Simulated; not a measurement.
Worked example: zone-centre phonon calculation of MoS2 (P1, 3 atoms in the cell).

Method: LDA (PW92), PAW files made with PBE (plane waves).

```
MoS2
1.0
    1.59215     0.91923     6.48210
   -1.59215     0.91923     6.48210
    0.00000    -1.83846     6.48210
Mo S
1 2
Cartesian
  0.00637   0.03739  19.44388
  0.05966   0.00744   8.04624
 -0.06603  -0.04482   4.90781
```

Reference input (self-consistent single point, DFT, PBEsol, plane waves, PAW files made with PBE): kpoints.mp_grid.grid = 10 10 10; hamiltonian.xc = pbesol; hamiltonian.pseudopotentials = {kind: paw} (an earlier, softer set of the program's PAW files); scf.occupations.method = fixed. This run's input differs from it in these lines:

Input:
```diff
@@ -13,3 +13,3 @@
 hamiltonian:
-  xc: pbesol
+  xc: lda
   pseudopotentials:
@@ -20,6 +20,6 @@
     method: fixed
-output:
-  forces: true
-  eigenvalues: true
-  stress: true
+phonons:
+  method: dfpt
+  dielectric: true
+  rigid_motions: translations
```

Output (repeated stretches shortened):

```
SCF iter   1: F=—  HF=-6585.612981 eV  |F-HF|=—  |Δ(HF+E_count)|=         —  Δρ=5.92e-2  dr2=2.52e0  ethr=3.10e-3  ⟨swp⟩=5.5  Hψ=42903  notcnv=0  defer=893
all-band conjugate gradients solve this SCF's bands
preconditioner: auto → none
SCF iter   2: F=—  HF=-6584.940791 eV  |F-HF|=—  |Δ(HF+E_count)|=   6.72e-1  Δρ=3.48e-2  dr2=1.13e0  ethr=3.10e-3  ⟨swp⟩=3.0  Hψ=21677  notcnv=0  defer=963
SCF iter   3: F=—  HF=-6584.977761 eV  |F-HF|=—  |Δ(HF+E_count)|=   3.70e-2  Δρ=3.06e-2  dr2=1.52e0  ethr=3.10e-3  ⟨swp⟩=3.5  Hψ=18638  notcnv=0  defer=810
   [... lines left out ...]
SCF iter   9: F=—  HF=-6584.757784 eV  |F-HF|=—  |Δ(HF+E_count)|=   1.11e-6  Δρ=2.01e-5  dr2=3.72e-7  ethr=1.78e-8  ⟨swp⟩=1.4  Hψ=9315  notcnv=0  defer=146
SCF iter  10: F=—  HF=-6584.757735 eV  |F-HF|=—  |Δ(HF+E_count)|=   4.86e-5  Δρ=3.46e-6  dr2=3.11e-9  ethr=1.43e-9  ⟨swp⟩=2.1  Hψ=11956  notcnv=0
SCF iter  11: F=—  HF=-6584.757735 eV  |F-HF|=—  |Δ(HF+E_count)|=  7.64e-10  Δρ=6.68e-7  dr2=1.01e-10  ethr=1.00e-12  ⟨swp⟩=8.8  Hψ=69962  notcnv=0
SCF iter  12: F=-6584.757735 eV  HF=-6584.757735 eV  |F-HF|=1.73e-11  |Δ(HF+E_count)|=  1.18e-11  Δρ=1.48e-7  dr2=1.98e-11  ethr=1.00e-12  ⟨swp⟩=7.7  Hψ=44180  notcnv=0
SCF 1 converged in 12 iterations: F = -6584.757735 eV  dr2 = 1.98e-11
DFPT response loops at Γ: preconditioner auto → Resta (q_TF=auto, 2.394 Å⁻¹)  ε∞=7.5 (no band partly filled) …
── the response to a field inside a basis, on 10×10×10 k-points: an SCF that follows is theirs, and a resumed run solves both again ──
Crystal: 3 atoms, lattice volume = 56.921 Å³
Bands: 14, of which v1, the nominal top of the filled ones, is band 13 counted from 1 (12 counted from 0)
k-points: 500 of 1000 (time reversal used)
Initial density: handed on by an earlier stage of this run
Initial wavefunctions: pseudopotential atomic-orbital guess (no wavefunctions were taken with the density)
   [... lines left out ...]
Free energy (F): -6584.757735 eV
Fermi energy:    9.554621 eV
   [... lines left out ...]
        397.96      1             0.1635
        452.25      1             0.1654
  optical modes at Γ + LO–TO along q̂ = [0.0000, 0.0000, 1.0000]:
      ω (cm⁻¹)  modes    IR ((D/Å)²/amu)
        251.17      1             0.0626
        276.19      1             0.0707
        358.64      1             0.5422
        362.23      1             0.5232
        397.48      1             0.1518
        453.29      1             0.1646
```

The ground-state SCF converged in 12 iterations; with a second SCF for the response, the run took 16 in all.

Summary of the result:
- Free energy E − TS (on the zero of these files): -6584.7577 eV
- Top of the valence band (on the code's own zero): 9.55 eV
- Gap on the k-point mesh: 1.07 eV
- Zone-centre frequencies (cm⁻¹; negative means imaginary): 0, 0, 0, 251, 276, 359, 362, 397, 452
- ε∞, its susceptibility summed on 14×14×14 k-points, with an error that the code estimates at 0.05 (xx, yy, zz): 14.7, 15.2, 5.50
- Born charges (mean of the diagonal, e): Mo -0.87, S 0.42, S 0.45

The starting cell comes from a database of computed structures (which also holds hypothetical and non-ambient phases and stackings), without a prior relaxation at this level. Its atoms were displaced at random from the sites of space group no. 160, so forces remain on them, and the frequencies and their splittings are not those of the equilibrium crystal. The frequencies listed for the zone centre hold no LO-TO term.

Cost on one core of a shared machine: roughly 20 min.
